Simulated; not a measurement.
A thermal frame of free sheet of monolayer GaSe, cell Ga18Se18, with vacuum along z, from MD with PBE, large-core Se at 540 K. DFT level: PBE, large-core Se (plane waves, PAW).

```json
{
  "plane_wave_cutoff": "420 eV",
  "k-points": "2x2x1 mesh shifted by half a step in the plane",
  "Fermi-Dirac width": "0.050 eV",
  "spin": "not polarised; no spin-orbit coupling"
}
```

A check of the k-sampling: on the last frame of the same run a denser mesh moved the PBE, large-core Se forces by 0.002 eV/Å rms and the free energy by 1 meV/atom.

```xyz
36
Lattice="11.4425 0.0000 0.0000 -5.7213 9.9095 0.0000 0.0000 0.0000 17.8127" Properties=species:S:1:pos:R:3 pbc="T T T"
Ga     0.1000     2.1092    10.3179
Ga     0.3293     1.8654     7.6850
Se     2.0232     0.9330    11.4633
Se     2.3293     0.9180     6.6900
Ga    -1.8323     5.3301    10.2495
Ga    -1.5068     5.1610     7.9194
Se     0.0730     4.2973    11.5424
Se     0.2900     4.2439     6.5104
Ga    -3.6786     8.5871    10.1334
Ga    -3.5348     8.7754     7.7998
Se    -1.6539     7.5086    11.4619
Se    -1.8090     7.4692     6.6903
Ga     4.1006     1.9691    10.5621
Ga     4.1855     2.0815     7.9981
Se     5.9654     0.8564    11.4559
Se     5.9306     0.9236     6.6903
Ga     1.9876     5.3115    10.4159
Ga     2.3400     5.0984     7.7685
Se     3.9771     4.0952    11.5945
Se     4.2639     4.0396     6.4582
Ga     0.2339     8.5904    10.0490
Ga     0.1472     8.6362     7.5941
Se     2.1383     7.4817    11.2910
Se     2.3045     7.3668     6.4830
Ga     7.7021     2.0986    10.2501
Ga     7.8229     1.9546     7.8487
Se     9.5770     0.8943    11.5122
Se     9.8464     1.0996     6.6003
Ga     5.7268     5.5085    10.4188
Ga     6.0744     5.2258     7.7869
Se     7.7520     4.2462    11.5863
Se     8.0971     4.1992     6.6426
Ga     3.9793     8.7805    10.2265
Ga     3.9764     8.6569     7.7837
Se     5.8194     7.8052    11.3746
Se     5.9308     7.5116     6.7956
```

Forces from the machine-learned potential CHGNet 0.3.0 on some atoms (eV/Å):

| atom | Fx Fy Fz |
|---|---|
| Ga1 | 0.084 -0.210 -0.188 |
| Ga2 | -0.008 0.929 0.802 |
| Se4 | -0.014 0.448 -0.740 |
| Ga5 | -0.186 0.155 0.567 |
| Se8 | 0.335 -0.227 0.565 |
| Se12 | 0.313 0.026 -0.168 |
| Se15 | 0.278 -0.331 0.436 |
| Ga22 | 0.641 -0.972 0.261 |
| Se23 | -0.186 0.316 0.486 |
| Ga33 | -0.299 0.233 -0.390 |

### Question
Give the DFT forces on the same atoms (eV/Å).

### Answer

```
atom              Fx Fy Fz
----  --------------------
Ga1    0.247 -0.323 -0.454
Ga2      0.083 1.325 1.262
Se4    -0.064 0.628 -0.645
Ga5      0.038 0.081 1.323
Se8     0.345 -0.347 0.549
Se12   0.563 -0.321 -0.147
Se15    0.421 -0.740 0.302
Ga22    0.707 -1.065 0.019
Se23    -0.233 0.887 0.576
Ga33  -0.540 -0.006 -0.688
```
